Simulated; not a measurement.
F on the 1x1 (100) surface of rock-salt TiC (cut with top plane C + Ti), one in a 1x1 cell, energies for each (9.4 Å²). Energies are against ½ F2(g), without zero-point or thermal terms; each row is named by its start.

Host crystal: rock-salt TiC, a metal or without a clear band gap (PBE).

Computed with PBE (plane waves to 420 eV, PAW).

Slab: 9 atoms, 6.6 Å thick at the start under the adsorbate (thin: gaps and levels are the slab's own); k 10x10x1, smearing 0.1 eV, dipole-corrected; 4 atoms held, the rest relaxed; each run with such symmetry as its start has; no spin, no spin-orbit, no U, no dispersion correction.

A negative adsorption energy means that the adsorbate is more stable on the surface than in its reference. Starts that drift may end in the same place. Heights count from the host atoms within 0.3 Å of the top one.

```
starting site             E_ads (eV)  height (Å)  nearest host atom (Å)  bonded to  Δ work function (eV)  lateral drift (Å)
------------------------  ----------  ----------  ---------------------  ---------  --------------------  -----------------
top C                          -1.38        1.50                 C 1.50          C                  1.32                0.0
top Ti                         -2.40        1.90                Ti 1.76         Ti                  4.28                0.0
hollow C-C-Ti-Ti               -1.96        1.50                Ti 2.14       2 Ti                  3.01                0.0
bridge C-Ti (span 2.2 Å)       -2.40        1.90                Ti 1.76         Ti                  4.29                1.1
```
